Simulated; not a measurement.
ZnO under load (space group P6_3mc), PBEsol with spin-orbit coupling, rigid bands. Condition of this run: uniaxial stress zz = 1 GPa (compression positive) (the target of the relaxation). Band gap 0.70 eV, N_c = 1.42e18 cm⁻³ and N_v = 7.26e19 cm⁻³ at 300 K, conductivity masses along y (a = (3.24, 0.00, 0.00) Å; b = (-1.62, 2.80, 0.00) Å; c = (0.00, 0.00, 5.18) Å) of 0.154 mₑ (electrons) and 1.82 mₑ (holes). Take k_BT = 0.02585 eV.

Task: What thermal injection velocity √(2k_BT/πm) limits a ballistic channel along the direction named?

Result: 1.37e7 cm/s for electrons and 3.99e6 cm/s for holes, a ratio of √(m_h/m_e) = 3.44, for dilute carriers.

Task: Find the intrinsic carrier density and the intrinsic Fermi level.

Result: n_i = √(N_c N_v) exp(−E_g/2k_BT) = 1.02e19 × exp(−13.54) = 1.3e13 cm⁻³. The level lies (k_BT/2) ln(N_v/N_c) = 51 meV from mid-gap (positive towards the conduction band). Each 0.1 eV added to the gap lowers n_i by a factor of 6.9.

Rigid bands with the computed gap, which PBEsol puts far too low for ZnO, so the real material's n_i is many orders of magnitude smaller; masses take one relaxation time for all states.
